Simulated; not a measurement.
A calculation on antifluorite K₂Te returned lattice constant a 8.147 Å, formation enthalpy -0.934 eV/atom.

Q: Which level of theory produced these numbers?
A. PBE-D4
B. PBEsol
C. HSE06
D. LDA

A: A, PBE-D4

The others give: LDA 7.926 Å, -1.043 eV/atom; HSE06 8.194 Å, -1.148 eV/atom; PBEsol 8.092 Å, -1.002 eV/atom.

Unless a cell is named, each level is at its own relaxed cell (HSE06 45.84, LDA 41.49, PBE-D4 45.06, PBEsol 44.16 Å³/atom).

Caveats: the relaxation could not lower the start's symmetry, so the cell can be a saddle point above a distorted one (LDA, HSE06, PBEsol, PBE-D4). The PBE-D4 run warned that an interatomic distance lies near a switch of the dispersion term, which can move the relaxed cell. The program's density-functional and Hartree–Fock values are scalar-relativistic unless marked +SOC, with PAW data made under PBE.
